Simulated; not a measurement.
# L1₂ (Cu3Au-type) Pd3Fe, enthalpy of formation

Reference value: -0.166 ± 0.03 eV/atom (measured, 298 K, copied from a table, unchecked, not corrected to a static lattice; as tabulated in Wang et al. (2021), doi:10.1038/s41598-021-94550-5).

```json
[
 {"level (code)": "LDA", "value (eV/atom)": "-0.049", "difference (eV/atom)": "+0.117"},
 {"level (code)": "PBE", "value (eV/atom)": "-0.102", "difference (eV/atom)": "+0.064"},
 {"level (code)": "PBEsol", "value (eV/atom)": "-0.086", "difference (eV/atom)": "+0.080"},
 {"level (code)": "r²SCAN", "value (eV/atom)": "-0.165", "difference (eV/atom)": "+0.001"},
 {"level (code)": "HSE06", "value (eV/atom)": "-0.361", "difference (eV/atom)": "-0.195"},
 {"level (code)": "PBE0", "value (eV/atom)": "-0.380", "difference (eV/atom)": "-0.214"}
]
```

Closest of these to the reference: r²SCAN (+0.001 eV/atom). Farthest off: PBE0 (-0.214 eV/atom).

The reference has no zero-point or thermal correction, while the calculations are for a static lattice, so the differences are not the levels' errors alone. Spin-polarised runs: LDA (parallel moments), PBE (parallel moments), PBEsol (parallel moments), r²SCAN (parallel moments), HSE06 (parallel moments), PBE0 (parallel moments). The elements are ferromagnetic bcc Fe and fcc Pd. Pd was given no starting moments; r²SCAN and hybrids can favour a magnetic state of it, which would make their formation enthalpies less negative. Each level is taken at its own relaxed cell. Cutoffs and k meshes differ between the levels. The program's density-functional and Hartree–Fock values are scalar-relativistic unless marked +SOC, with PAW data made under PBE.

Differences are worked out from the printed values.

The program is an electronic-structure code.
